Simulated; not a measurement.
Consider P in the black-P type structure (space group Cmce, No. 64; a = 3.302 Å, b = 10.691 Å, c = 4.467 Å; layered, stacked along the Cartesian y axis).

The other end (x = 1) is As (space group Cmce, No. 64; a model cell; layered, stacked along the Cartesian y axis): 23.51 Å³/atom, gap zero; this end may not be an ambient phase.

The values are results of r2SCAN+rVV10 (plane waves to 500 eV, PAW, no spin-orbit coupling), earlier PAW set, not measurements.

It is then changed as follows: a fraction x = 0.625 of the P sites is given to As, ordered in a cell of 8 atoms (starting symmetry Cm) and fully relaxed.

Tabulated Pauling electronegativity and covalent radius: P 2.19, 1.07 Å; As 2.18, 1.19 Å.

Starting cell:

```xyz
8
Lattice="-3.4298 0.0000 0.0000 1.7149 -5.5520 0.0000 0.0000 0.0000 9.2784" Properties=species:S:1:pos:R:3 pbc="T T T"
As     0.0000    -4.4517     2.7142
As     0.0000    -4.4517     7.3534
As    -1.7149    -1.1003     1.9250
P     -1.7149    -1.1003     6.5642
P     -1.7149    -4.4517     4.2446
As    -1.7149    -4.4517     8.8838
As     0.0000    -1.1003     0.3946
P      0.0000    -1.1003     5.0338
```

**Question.** What happens to the deviation of the volume from the linear?

**Answer.** The deviation of the volume from the linear (Vegard-type) interpolation comes out as +0.2 %.

**Question.** What happens to the mixing energy?

**Answer.** The mixing energy comes out as +0.03 eV/atom (to 0.01 eV only: unlike meshes or grids).

Each cell is one ordered arrangement of few atoms, which overstates ordering effects compared with a random alloy. Stability against distortions was not tested. Gaps under 0.05 eV, about the width of the smearing, are given as zero. This is not the structure that As has at room temperature and ambient pressure. A zero or small gap of As5P3 and P can be the functional's error rather than a property of the material.

The program is a first-principles code.
